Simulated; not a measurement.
Consider MgSe in the rock salt structure (space group Fm-3m, No. 225; a = 5.391 Å). Axes: x, y, z lie along the cube axes.

The values are results of LDA (plane waves to 420 eV, PAW, scalar-relativistic without spin-orbit coupling), not measurements.

It is then changed as follows: the cell is scaled by 0.9750 in all directions, atoms relaxed at fixed cell.

Question: Predict the stress tensor and what it implies for the stiffness.

Answer: Stress of the strained cell less that of the base (GPa, compression positive):
```
   6.14    0.00    0.00
   0.00    6.14    0.00
   0.00    0.00    6.14
```

Then B = −ΔP/(ΔV/V₀) with ΔV/V₀ = -0.0731 gives secant stiffness values (nonlinear terms included at this strain): B ≈ 84 GPa.

As a check, the harmonic strain energy −½ V₀ Δσ:ε is 28 meV/atom; the computed energy rise is 26 meV/atom.

Whether these cells are dynamically stable was not tested.

The program is an electronic-structure code.
